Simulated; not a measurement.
BaAl4 (I4/mmm, No. 139), treated with r²SCAN+rVV10 (PAW).

Run with plane-wave cutoff 560 eV, 18×18×18 k mesh, Fermi–Dirac smearing 0.05 eV, scalar-relativistic PAW data made under PBE.

A third-order Birch–Murnaghan fit to the energies gives V0 = 23.426 Å³/atom, B0 = 55.7 GPa, B′ = 4.0.

```json
[
 {"V (Å³/atom)": "22.487", "P (GPa)": "(withheld)"},
 {"V (Å³/atom)": "22.955", "P (GPa)": "(withheld)"},
 {"V (Å³/atom)": "23.424", "P (GPa)": "0.005"},
 {"V (Å³/atom)": "23.892", "P (GPa)": "(withheld)"},
 {"V (Å³/atom)": "24.361", "P (GPa)": "(withheld)"}
]
```

Problem. Estimate the withheld pressures from this fit; the answers are the runs' own values.

Solution. 
- 22.487, P (GPa): 2.474
- 22.955, P (GPa): 1.178
- 23.892, P (GPa): -1.054
- 24.361, P (GPa): -2.010

The formula P = (3/2) B0 (x^(7/3) − x^(5/3)) [1 + (3/4)(B′ − 4)(x^(2/3) − 1)] with x = V0/V meets the computed pressures within 0.01 GPa when these rounded values are put in.

Shape and atoms are relaxed at each volume.

Note: the bulk modulus comes from volumes at which shape and atoms were relaxed.

Spin–orbit coupling is not included.

The computed numbers hold no vibrational or temperature effects.

The program is an electronic-structure code.
